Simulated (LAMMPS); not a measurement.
Size series of Si (diamond structure), shape sphere, heated in steps at 2.5e+12 K/s, fast enough to overshoot.

All values are model results, not measurements: classical MD, pair style meam, file library.meam (library.meam-Si) (LAMMPS).

```json
[
 {"atoms": "87", "melting temperature": "-"},
 {"atoms": "175", "melting temperature": "about 1490 K (steps of 51 K)"},
 {"atoms": "705", "melting temperature": "about 1800 K (steps of 51 K)"}
]
```

Caution: the potential MEAM library.meam-Si is a first-neighbour MEAM set with a 4 Å cutoff, used here without a parameter file and away from the static properties it was fitted to.

Caution (row 87): the potential energy dips on heating as the particle rearranges, so no melting point is read from it.
